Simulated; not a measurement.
The reference is Lu in the hcp (Mg type) structure (space group P6_3/mmc, No. 194; a = 3.4432 Å, c = 5.3669 Å; relaxed with 0.1 eV smearing). Axes: x lies along a and z along c of the hexagonal cell.

Method: PBEsol (PAW; 420 eV plane waves; scalar-relativistic without spin-orbit coupling).

Base values:

- Shortest interatomic distance: 3.340 Å

It is then changed as follows: tensile biaxial strain of 1.50 % in the plane normal to [001], as in epitaxy on a mismatched substrate; the out-of-plane cell vector and the atoms relax.

**Question.** Predict the new in-plane stress and shortest interatomic distance.

**Answer.** The mean in-plane stress (compression positive) is -1.7 GPa; the shortest interatomic distance hardly changes, at 3.343 Å. The sign of so small a change is not settled: the unstrained distance itself is 3.333 Å with 0.05 eV smearing on a 16×16×9 k-mesh and 3.340 Å with the 0.1 eV and 19×19×11 mesh used here.

Whether these cells are dynamically stable was not tested.
